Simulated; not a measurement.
Results of LDA (PAW) for antifluorite Na2O.

Run with plane-wave cutoff 520 eV, 10×10×10 k mesh, Fermi–Dirac smearing 0.01 eV, scalar-relativistic PAW data made under PBE.

The cell has the measured lattice: a = b = c = 5.5500 Å, α = β = γ = 90.00°.

Question: Give the computed band gap and smallest direct gap on the k points sampled.

Answer: 
band gap: 1.89 eV
smallest direct gap on the k points sampled: 1.89 eV

Note: cell and atoms aren't relaxed at this level (pressure -3.8 GPa).

Computed values are for the static lattice.

The program is a first-principles code.
